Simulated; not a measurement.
Converging the k-point mesh: CoPtO₂ (R3m, 4 atoms in the cell)

```xyz
4
Lattice="1.4052 0.8113 5.9097 -1.4052 0.8113 5.9097 0.0000 -1.6226 5.9097" Properties=species:S:1:pos:R:3 pbc="T T T"
Co     0.0000     0.0000     8.9145
Pt     0.0000     0.0000     0.0000
O      0.0000     0.0000    15.7391
O      0.0000     0.0000     1.9899
```

Level of theory: PBE (plane waves, PAW).

Base settings: basis.ecutwfc = 420 eV; kpoints.mp_grid.grid = 14 14 14; hamiltonian.xc = pbe; hamiltonian.pseudopotentials = {kind: paw} (the program's default PAW files); scf.occupations.method = gaussian; scf.occupations.width = 0.1 eV.

The second cell is the first with its lattice scaled by 0.98.

Only quantities that move along the ladder and can be compared are tabulated.

The count of work is k-points × plane waves × bands × iterations; it is no time. 

The starting cell comes from a database of computed structures (which also holds hypothetical and non-ambient phases and stackings), without a prior relaxation at this level. Its lattice was rescaled by up to half a per cent. One atom was moved a little off its site on purpose. Spin polarisation is off; with an odd number of electrons in the cell that forces a metal, and a magnetic state may lie lower. In the base run, with a pressure of about 11 GPa the cell is away from its equilibrium volume at this level. In the base run, forces exceed 1 eV/Å. The program's pressure includes its estimate of the finite-basis (Pulay) stress.

| kpoints.mp_grid.grid | free energy less the last step's (meV/atom) | energy of the compressed cell less the first (meV/atom) | pressure (GPa) | largest difference of a force vector from the last step's (eV/Å) | count of work / last |
|---|---|---|---|---|---|
| 2 2 2 | 611.46 | 168.04 | 33.62 | 0.782 | 0.0024 |
| 3 3 3 | 136.41 | 83.85 | 12.72 | 0.046 | 0.0047 |
| 4 4 4 | -26.53 | 79.78 | 11.75 | 0.058 | 0.0067 |
| 6 6 6 | -23.69 | 72.71 | 9.98 | 0.038 | 0.017 |
| 8 8 8 | 1.78 | 74.21 | 10.37 | 0.039 | 0.034 |
| 10 10 10 | 9.12 | 75.36 | 10.70 | 0.052 | 0.080 |
| 12 12 12 | 5.42 | 75.55 | 10.77 | 0.050 | 0.11 |
| 14 14 14 | 0.68 | 75.62 | 10.79 | 0.025 | 0.17 |
| 16 16 16 | -1.82 | 74.82 | 10.54 | 0.009 | 0.22 |
| 26 26 26 | 0.00 | 74.87 | 10.57 | 0.000 | 1.0 |

Coarsest kpoints.mp_grid.grid that holds the energy of the compressed cell less the first within 0.2 meV/atom of the last step, with all finer ones: 16 16 16, at 0.22 of the last step's count of work; the step before is off by 0.75 meV/atom.

Coarsest kpoints.mp_grid.grid that holds the free energy within 5 meV/atom of the last step, with all finer ones: 14 14 14, at 0.17 of the last step's count of work; the step before is off by 5.4 meV/atom.

Coarsest kpoints.mp_grid.grid that holds the pressure within 0.1 GPa of the last step, with all finer ones: 16 16 16, at 0.22 of the last step's count of work; the step before is off by 0.22 GPa.

Keys are those of the program.
